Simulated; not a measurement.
Surface energy of the (21-30) surface of hexagonal (lonsdaleite) Ge in its 1x1 cell, outermost plane spacing 0.44 Å in the ideal cut, worked from total energies, which count from the potentials' own zero.

All values below come from LDA, at the PBE geometry (plane waves to 420 eV, PAW).

Set-up: 36 atoms, 11.1 Å thick at the start; mesh 4x3x1; 0.025 eV smearing; dipole correction on; single point; on the structure that PBE left under its start's symmetry; no spin (no spin-polarised run to compare, though such a face may carry moments), no spin-orbit, no U. The slab shows no gap over 0.04 eV on its mesh.

```
quantity                                               value
-------------------------------------------  ---------------
slab, Ge36                                   -151754.0349 eV
bulk cell, Ge4, on the slab's in-plane mesh   -16862.7098 eV
area of one face                                   71.863 Å²
```

Problem. What surface energy follows, as the mean over the slab's two faces?

Solution. the slab holds N = 9 bulk cells, so E(slab) − N·E(bulk) = 10.353 eV. Divided by 2A = 143.73 Å² this is 72.0 meV/Å², and with 1 eV/Å² = 16.02 J/m², γ = 1.15 J/m².
